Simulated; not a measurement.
Base system: Cu in the fcc (Cu type) structure (space group Fm-3m, No. 225; a = 3.564 Å; relaxed with 0.1 eV smearing). Axes: x, y, z lie along the cube axes.

The values are results of plane-wave PAW DFT at the PBEsol level (unnamed code 420 eV), scalar-relativistic without spin-orbit coupling, not measurements.

For the base:

```
Quantity                        Result
-----------------------------  -------
Shortest interatomic distance  2.520 Å
```

Modification: compressive biaxial strain of 1.67 % in the plane normal to [111], as in epitaxy on a mismatched substrate; the out-of-plane cell vector and the atoms relax.

Q: What does the calculation give for the in-plane stress after the change?

A: The mean in-plane stress (compression positive) is +6.1 GPa; the shortest interatomic distance lies in the strained plane, so the imposed strain itself sets it, to 2.478 Å.

Stability against distortions was not tested. The final runs are not spin-polarised.
